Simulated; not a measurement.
Worked energetics: Cu(111)

System: Cu(111), 3 layers in a 7.6 x 7.6 Å surface cell, sampled on 4x4x1. Computed with PBE-D3(BJ) (plane waves to 420 eV, PAW). The slab states were run without spin polarisation. No Hubbard U. Static barriers from climbing-image NEB or a saddle search; ends from one prepared geometry each; cell and mesh not converged. A partial Hessian shows a single imaginary mode at the top, within the atoms moved.

Step: the adsorbed fragment of H2S loses a further H (ending with Cu(3)-H(a2), Cu(12)-S(a0), Cu(21)-H(a2), Cu(24)-H(a2)), starting from the product of an earlier step (H2S dissociates at its S-H bond, S on Cu and H on Cu (to a Cu site 2.5 Å from the first)).

Total energies of the cell in eV (only differences have meaning):

```
state               energy (eV)
------------------  -----------
start               -179817.672
top of the barrier  -179817.317
end                 -179818.104
```

**Question.** Work out the barrier, the reaction energy, the back barrier, the rate at 473 K and the temperature at which it reaches one per second, for an assumed prefactor of 1e13 per second.

**Answer.** Barrier = -179817.317 - (-179817.672) = 0.35 eV. Reaction energy = -179818.104 - (-179817.672) = -0.43 eV. Back barrier = -179817.317 - (-179818.104) = 0.79 eV.
With an assumed prefactor of 1e13 per second, the rate at 473 K (kT = 0.0408 eV) is 1e13 x exp(-0.35 / 0.0408) = about 10^9.3 per second, and it reaches one per second at T = 0.35 / (8.617e-5 x ln 1e13) = about 140 K. A hydrogen atom moves in this step, so zero-point energy and tunnelling, left out here, usually make it faster, above all at low temperature.
